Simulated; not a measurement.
## MoSe2, element substitutions

Consider MoSe2 in the 2H-MoS2 type structure (space group P6_3/mmc, No. 194; a = 3.228 Å, c = 12.346 Å; layered, stacked along the Cartesian z axis).

Each row replaces one element on all its sites; cell and atoms are relaxed.

Method: PBEsol-D3(BJ) (PAW; 420 eV plane waves; no spin-orbit coupling), earlier PAW set.

Only one of these keeps a band gap. Which?
A. Mo → B
B. Se → Ge
C. Se → S

C, Se → S. Computed: Se → Ge: zero; Se → S: 0.52 eV; Mo → B: zero

Stability against distortions was not tested. As relaxed here, MoGe2 and BSe2 are hypothetical phases, not in the database extracts checked. The final runs are not spin-polarised. MoGe2 changed shape or symmetry markedly on relaxing and may have left the parent's structure type.
